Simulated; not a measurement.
```
CELL_PARAMETERS angstrom
      4.05449     0.00000     0.00000
      0.00000     6.49278     0.00000
      0.00000     0.00000    27.33596
ATOMIC_POSITIONS crystal
  Ga 0.00000 0.99976 0.00301
  P  0.00000 0.36555 0.00258
  Ga 0.50000 0.48186 0.04210
  P  0.50000 0.85852 0.03835
  Ga 0.50000 0.98744 0.12073
  P  0.50000 0.36096 0.12443
  Ga 0.00000 0.48638 0.16306
  P  0.00000 0.86048 0.15949
  Ga 0.00000 0.98638 0.24159
  P  0.00000 0.36048 0.24517
  Ga 0.50000 0.48744 0.28392
  P  0.50000 0.86096 0.28023
  Ga 0.50000 0.98186 0.36255
  P  0.50000 0.35852 0.36630
  Ga 0.00000 0.49976 0.40164
  P  0.00000 0.86555 0.40207
  Mg 0.00000 0.00387 0.48852
  S  0.00000 0.38913 0.48619
  Mg 0.50000 0.51360 0.52943
  S  0.50000 0.89188 0.53269
  Mg 0.50000 0.01178 0.61777
  S  0.50000 0.39252 0.61518
  Mg 0.00000 0.51192 0.65842
  S  0.00000 0.89235 0.66064
  Mg 0.00000 0.01192 0.74623
  S  0.00000 0.39235 0.74401
  Mg 0.50000 0.51178 0.78688
  S  0.50000 0.89252 0.78947
  Mg 0.50000 0.01360 0.87523
  S  0.50000 0.39188 0.87197
  Mg 0.00000 0.50387 0.91613
  S  0.00000 0.88913 0.91846
```

Values marked by level come from PBE (plane waves to 420 eV, PAW); HSE06 (plane waves to 420 eV, PAW). Geometries and values that name no level are of the first. No spin–orbit coupling; PBE gaps are too small against experiment. Its k-point mesh 6×4×1, Fermi–Dirac width 0.01 eV. HSE06 ran on meshes of its own (5×3×3); its edges and gaps are taken over the mesh and over extra points off it, mostly where PBE has its edges.

Question: This cell holds two materials in layers. Name them, and give its gap and band alignment.

Answer: A (10-10) superlattice of 4 layers of GaP and 4 of MgS (both in the wurtzite type), in-plane lattice that of MgS; the cell holds Ga8P8Mg8S8 (GaP and MgS held in this type, which need not be the stable form). Offsets are the edge of MgS less that of GaP.
```
Property                                                                                         Result
----------------------------------------------------------------------  -------------------------------
strain of bulk GaP held on this lattice, in plane and along the normal  +4.44 and +1.52 %, then -1.62 %
PBE gap of the superlattice over the mesh and listed points off it                              1.49 eV
valence offset, MgS less GaP (PBE)                                                             -1.84 eV
valence offset, MgS less GaP (HSE06 edges on the PBE line-up)                                  -2.16 eV
```
